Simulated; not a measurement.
Run on HfPd (Pm-3m, 2 atoms in the cell): zone-centre phonon calculation.

Method: LDA (PW92), PAW files made with PBE (plane waves).

```xyz
2
Lattice="3.3056 0.0000 0.0000 0.0000 3.3056 0.0000 0.0000 0.0000 3.3056" Properties=species:S:1:pos:R:3 pbc="T T T"
Hf     0.0000     0.0000     0.0000
Pd     1.6528     1.6528     1.6528
```

Reference input (self-consistent single point, DFT, PBEsol, plane waves, PAW files made with PBE): basis.ecutwfc = 420 eV; kpoints.mp_grid.grid = 10 10 10; hamiltonian.xc = pbesol; hamiltonian.pseudopotentials = {kind: paw} (the program's default PAW files); scf.occupations.method = gaussian; scf.occupations.width = 0.2 eV. This run's input differs from it in these lines:

Input:
```diff
@@ -13,3 +13,3 @@
 hamiltonian:
-  xc: pbesol
+  xc: lda
   pseudopotentials: { paw: { folder: ./paw }, kind: paw }
@@ -17,6 +17,4 @@
   occupations: { method: gaussian, width: 0.2 }
-output:
-  forces: true
-  eigenvalues: true
-  stress: true
+phonons:
+  method: dfpt
```

The program printed (abridged):

```
SCF iter   1: F=—  HF=-22343.965717 eV  |F-HF|=—  |Δ(HF+E_count)|=         —  Δρ=5.61e-1  dr2=2.02e2  ethr=3.10e-3  ⟨swp⟩=5.1  Hψ=12842  notcnv=0
all-band conjugate gradients solve this SCF's bands
preconditioner: auto → Kerker (q_TF=auto, 2.820 Å⁻¹)
SCF iter   2: F=—  HF=-22326.141876 eV  |F-HF|=—  |Δ(HF+E_count)|=    1.78e1  Δρ=1.94e-1  dr2=2.61e1  ethr=3.10e-3  ⟨swp⟩=3.8  Hψ=8505  notcnv=0  defer=16
   [... lines left out ...]
SCF iter  12: F=—  HF=-22323.357001 eV  |F-HF|=—  |Δ(HF+E_count)|=  5.89e-10  Δρ=4.42e-7  dr2=6.22e-11  ethr=6.54e-12  ⟨swp⟩=2.7  Hψ=6197  notcnv=0
SCF iter  13: F=-22323.357001 eV  HF=-22323.357001 eV  |F-HF|=7.28e-12  |Δ(HF+E_count)|=  4.37e-11  Δρ=9.99e-8  dr2=4.49e-12  ethr=1.00e-12  ⟨swp⟩=6.6  Hψ=18277  notcnv=0
the search or the solves at the SCF's close seem to have found levels that the self-consistency loop had missed (the run counts 3) …
SCF 1 converged in 13 iterations: F = -22323.357001 eV  dr2 = 4.49e-12
DFPT response loops at Γ: preconditioner auto → Kerker (q_TF=auto, 2.820 Å⁻¹) (partly filled bands, converged f_vac=0.000) …
Free energy (F): -22323.357001 eV
Internal energy: -22323.324193 eV  (E = F + TS)
E sigma→0 (E₀):  -22323.340597 eV
Entropy (-TS):   -0.032807 eV (-16.404 meV/atom)
Fermi energy:    19.638067 eV
--- Phonons (Γ-DFPT): 2 representative perturbations + reference, on 126 of 1000 k-points (Σ response iterations 7) ---
  k mesh reduced under 8 symmetry operations, with k and −k counted as one. Each operation leaves every solved perturbation unchanged …
  ASR residual: 8.997e-5 → 0.000e0 eV/Å²; symmetrization residual: 9.964e-6 eV/Å²
  ASR residual per site (eV/Å²): 5.26e-5 9.00e-5
  Γ frequencies (cm⁻¹): 0.00 0.00 0.00 111.80 111.80 111.80
  non-analytic LO–TO correction: not included (Born effective charges unavailable; polar crystals: no LO–TO splitting at Γ)
```

The run converged in 13 iterations. 

Summary of the result:
- Free energy E − TS (on the zero of these files) = -22323.3570 eV
- Fermi level (on the code's own zero) = 19.64 eV
- Zone-centre frequencies (cm⁻¹; negative means imaginary) = 0, 0, 0, 112, 112, 112

The starting cell comes from a database of computed structures (which also holds hypothetical and non-ambient phases and stackings), without a prior relaxation at this level. Spin polarisation is off.
